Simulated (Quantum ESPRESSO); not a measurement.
# Worked example: self-consistent single point of a (001) slab of Se (cut from a parent of space group no. 152; 3 atoms in the cell) in Quantum ESPRESSO

Method of the run: LDA (PZ), PSlibrary PAW (LDA) pseudopotentials (plane waves; Quantum ESPRESSO 7.5).

The input file:

```fortran
&CONTROL
  calculation = 'scf'
  prefix = 'pwscf'
  outdir = './out'
  pseudo_dir = './'
  verbosity = 'high'
  tprnfor = .true.
  tstress = .true.
/
&SYSTEM
  ibrav = 0
  nat = 3
  ntyp = 1
  ecutwfc = 30
  ecutrho = 180
  occupations = 'smearing'
  smearing = 'fd'
  degauss = 0.000734986
/
&ELECTRONS
  conv_thr = 1.0d-10
  mixing_beta = 0.3
  mixing_mode = 'local-TF'
/
ATOMIC_SPECIES
Se    78.9710  Se.pz-n-kjpaw_psl.1.0.0.UPF
ATOMIC_POSITIONS {crystal}
Se    0.000000000    0.225000000    0.499997000
Se    0.775000000    0.775000000    0.595607000
Se    0.225000000    0.000000000    0.404393000
K_POINTS {automatic}
3 3 1  0 0 0
CELL_PARAMETERS {angstrom}
   4.383110000     0.000000000     0.000000000
  -2.191555000     3.795885000     0.000000000
   0.000000000     0.000000000    17.309910000
```

Log, with long lists cut:

```
     file Se.pz-n-kjpaw_psl.1.0.0.UPF: wavefunction(s)  4S renormalized
     Message from routine setup:
     using ibrav=0 with symmetry is DISCOURAGED, use correct ibrav instead
     G-vector sticks info
     --------------------
     sticks:   dense  smooth     PW     G-vecs:    dense   smooth      PW
     Sum         847     571    163                79321    43165    6993

     bravais-lattice index     =            0
     lattice parameter (alat)  =       8.2829  a.u.
     unit-cell volume          =    1943.5102 (a.u.)^3
     number of atoms/cell      =            3
     number of atomic types    =            1
     number of electrons       =        18.00
     number of Kohn-Sham states=           13
     kinetic-energy cutoff     =      30.0000  Ry
     charge density cutoff     =     180.0000  Ry
     scf convergence threshold =      1.0E-10
     mixing beta               =       0.3000
     number of iterations used =            8  local-TF  mixing
     Exchange-correlation= SLA  PZ   NOGX NOGC
                           (   1   1   0   0   0   0   0)

     crystal axes: (cart. coord. in units of alat)
               a(1) = (   1.000000   0.000000   0.000000 )
               a(2) = (  -0.500000   0.866025   0.000000 )
               a(3) = (   0.000000   0.000000   3.949230 )

     reciprocal axes: (cart. coord. in units 2 pi/alat)
               b(1) = (  1.000000  0.577350 -0.000000 )
               b(2) = (  0.000000  1.154700  0.000000 )
               b(3) = (  0.000000 -0.000000  0.253214 )

     ./Se.pz-n-kjpaw_psl.1.0.0.UPF
     Pseudo is Projector augmented-wave + core cor, Zval =  6.0
     Shape of augmentation charge: PSQ
     Using radial grid of 1211 points,  4 beta functions with:
     Q(r) pseudized with 0 coefficients

     atomic species   valence    mass     pseudopotential
     Se                6.00    78.97100     Se( 1.00)

      2 Sym. Ops. (no inversion) found

   Cartesian axes

     site n.     atom                  positions (alat units)
         1        Se     tau(   1) = (  -0.1125000   0.1948557   1.9746032  )
         2        Se     tau(   2) = (   0.3875000   0.6711698   2.3521891  )
         3        Se     tau(   3) = (   0.2250000   0.0000000   1.5970410  )

   Crystallographic axes

     site n.     atom                  positions (cryst. coord.)
         1        Se     tau(   1) = (  0.0000000  0.2250000  0.4999970  )
         2        Se     tau(   2) = (  0.7750000  0.7750000  0.5956070  )
         3        Se     tau(   3) = (  0.2250000  0.0000000  0.4043930  )

     number of k points=     4  Fermi-Dirac smearing, width (Ry)=  0.0007
                       cart. coord. in units 2pi/alat
        k(    1) = (   0.0000000   0.0000000   0.0000000), wk =   0.2222222
        k(    2) = (   0.0000000   0.3849001   0.0000000), wk =   0.8888889
        k(    3) = (   0.3333333   0.5773502   0.0000000), wk =   0.4444444
        k(    4) = (   0.3333333   0.1924501   0.0000000), wk =   0.4444444

     Dense  grid:    79321 G-vectors     FFT dimensions: (  36,  36, 144)

     Smooth grid:    43165 G-vectors     FFT dimensions: (  30,  30, 120)

     Initial potential from superposition of free atoms

     starting charge      17.9998, renormalised to      18.0000

     negative rho (up, down):  3.781E-04 0.000E+00

     Self-consistent Calculation

     iteration #  1     ecut=    30.00 Ry     beta= 0.30
     Davidson diagonalization with overlap

---- Real-time Memory Report at c_bands before calling an iterative solver
           118 MiB given to the printing process from OS
            47 MiB allocation reported by mallinfo(arena+hblkhd)
------------------
     ethr =  1.00E-02,  avg # of iterations =  5.8

     Threshold (ethr) on eigenvalues was too large:
     Diagonalizing with lowered threshold

     Davidson diagonalization with overlap

---- Real-time Memory Report at c_bands before calling an iterative solver
           131 MiB given to the printing process from OS
            50 MiB allocation reported by mallinfo(arena+hblkhd)
------------------
     ethr =  6.19E-04,  avg # of iterations =  1.5

     negative rho (up, down):  3.742E-04 0.000E+00

     total energy              =    -548.54659600 Ry
     estimated scf accuracy    <       0.10907263 Ry

     iteration #  2     ecut=    30.00 Ry     beta= 0.30
     Davidson diagonalization with overlap

---- Real-time Memory Report at c_bands before calling an iterative solver
           132 MiB given to the printing process from OS
            60 MiB allocation reported by mallinfo(arena+hblkhd)
------------------
     ethr =  6.06E-04,  avg # of iterations =  1.0

     negative rho (up, down):  2.886E-04 0.000E+00

     total energy              =    -548.53487054 Ry
     estimated scf accuracy    <       0.04182496 Ry

     iteration #  3     ecut=    30.00 Ry     beta= 0.30
     Davidson diagonalization with overlap

---- Real-time Memory Report at c_bands before calling an iterative solver
           138 MiB given to the printing process from OS
            61 MiB allocation reported by mallinfo(arena+hblkhd)
------------------
     ethr =  2.32E-04,  avg # of iterations =  1.5

     negative rho (up, down):  1.802E-04 0.000E+00

     total energy              =    -548.53894441 Ry
     estimated scf accuracy    <       0.00271414 Ry

   [... 14 blocks of this kind left out ...]

     iteration # 18     ecut=    30.00 Ry     beta= 0.30
     Davidson diagonalization with overlap

---- Real-time Memory Report at c_bands before calling an iterative solver
           148 MiB given to the printing process from OS
            71 MiB allocation reported by mallinfo(arena+hblkhd)
------------------
     ethr =  2.25E-12,  avg # of iterations =  6.2

     negative rho (up, down):  4.150E-04 0.000E+00

     total energy              =    -548.53916113 Ry
     estimated scf accuracy    <          1.1E-10 Ry

     iteration # 19     ecut=    30.00 Ry     beta= 0.30
     Davidson diagonalization with overlap

---- Real-time Memory Report at c_bands before calling an iterative solver
           148 MiB given to the printing process from OS
            71 MiB allocation reported by mallinfo(arena+hblkhd)
------------------
     ethr =  6.17E-13,  avg # of iterations =  2.0

     negative rho (up, down):  4.145E-04 0.000E+00

     End of self-consistent calculation

          k = 0.0000 0.0000 0.0000 (  5403 PWs)   bands (ev):

   -17.9250 -15.2262 -13.2700  -6.7406  -6.4134  -4.9604  -4.1736  -3.5261
    -3.4730  -3.0483  -1.1157  -0.9697   1.8581

     occupation numbers
     1.0000   1.0000   1.0000   1.0000   1.0000   1.0000   1.0000   1.0000
     1.0000   0.0000   0.0000   0.0000   0.0000

          k = 0.0000 0.3849 0.0000 (  5378 PWs)   bands (ev):

   -17.6307 -15.0895 -13.7229  -7.3897  -6.8915  -5.7696  -4.0535  -3.7526
    -3.5459  -2.8163  -0.6266  -0.0327   2.8122

     occupation numbers
     1.0000   1.0000   1.0000   1.0000   1.0000   1.0000   1.0000   1.0000
     1.0000   0.0000   0.0000   0.0000   0.0000

   [... 2 blocks of this kind left out ...]

     the Fermi energy is    -3.1643 ev

!    total energy              =    -548.53916260 Ry
     estimated scf accuracy    <          3.4E-11 Ry
     smearing contrib. (-TS)   =      -0.00000004 Ry
     internal energy E=F+TS    =    -548.53916257 Ry

     The total energy is F=E-TS. E is the sum of the following terms:
     one-electron contribution =    -187.29397413 Ry
     hartree contribution      =      97.85044280 Ry
     xc contribution           =     -18.81171231 Ry
     ewald contribution        =      48.75277376 Ry
     one-center paw contrib.   =    -489.03669269 Ry
      -> PAW hartree energy AE =      28.98189358 Ry
      -> PAW hartree energy PS =     -28.86644961 Ry
      -> PAW xc energy AE      =    -505.50338655 Ry
      -> PAW xc energy PS      =      16.35124989 Ry
      -> total E_H with PAW    =      97.96588677 Ry
      -> total E_XC with PAW   =    -507.96384897 Ry

     convergence has been achieved in  19 iterations

     negative rho (up, down):  4.145E-04 0.000E+00

     Forces acting on atoms (cartesian axes, Ry/au):

     atom    1 type  1   force =     0.02730293   -0.04729007    0.00000000
     atom    2 type  1   force =    -0.01408671    0.02339374   -0.04013764
     atom    3 type  1   force =    -0.01321622    0.02389632    0.04013764

     Total force =     0.087723     Total SCF correction =     0.000006

     negative rho (up, down):  4.145E-04 0.000E+00
          total   stress  (Ry/bohr**3)                   (kbar)     P=      -22.71
  -0.00016278   0.00000620  -0.00000130          -23.95        0.91       -0.19
   0.00000620  -0.00016994  -0.00000075            0.91      -25.00       -0.11
  -0.00000130  -0.00000075  -0.00013033           -0.19       -0.11      -19.17

   JOB DONE.
```

The run converged in 19 iterations.

The starting cell has typed, rounded lattice constants, without a prior relaxation at this level. The slab is cut from that crystal, and its faces are unrelaxed. Its lattice was rescaled by up to half a per cent. Spin polarisation is off, though cut faces can carry moments; a gap of a slab can lie between surface states. Forces in this geometry exceed 1 eV/Å. The shear (off-diagonal) components of the printed stress are affected by a known fault with PAW files in this code and shouldn't be relied on.
